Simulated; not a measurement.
Reference: AlAs (F-43m), r2SCAN with spin-orbit coupling, rigid bands (plane waves, PAW); axes and stresses refer to this cell.

```yaml
crystal:
  lattice:
    - [0.00000, 2.83888, 2.83888]
    - [2.83888, 0.00000, 2.83888]
    - [2.83888, 2.83888, 0.00000]
  atoms:
    - { symbol: Al, position: [0.00000, 0.00000, 0.00000] }
    - { symbol: As, position: [0.75000, 0.75000, 0.75000] }
```

* **band gap**: 1.72 eV
* **Seebeck coefficient, n-type 1e19 cm⁻³**: -264 μV/K
* **Seebeck coefficient, p-type 1e19 cm⁻³**: 304 μV/K

**Question.** Change: hydrostatic pressure -2 GPa. What happens to band gap, Seebeck coefficient, n-type 1e19 cm⁻³, Seebeck coefficient, p-type 1e19 cm⁻³?

**Answer.** band gap moves little, to 1.76 eV; Seebeck coefficient, n-type 1e19 cm⁻³ moves little, to -267 μV/K; Seebeck coefficient, p-type 1e19 cm⁻³ moves little, to 304 μV/K.

**Question.** Change: hydrostatic pressure 10 GPa. What happens to band gap, Seebeck coefficient, n-type 1e19 cm⁻³, Seebeck coefficient, p-type 1e19 cm⁻³?

**Answer.** band gap shrinks to 1.54 eV; Seebeck coefficient, n-type 1e19 cm⁻³ shrinks in size to -254 μV/K; Seebeck coefficient, p-type 1e19 cm⁻³ moves little, to 304 μV/K.

Seebeck coefficients are for the stated density at 300 K, with one relaxation time for all states and whether or not that doping can be reached. Stresses and pressures are the targets of the relaxation.  The structure type is held under load, also where the real crystal would transform.
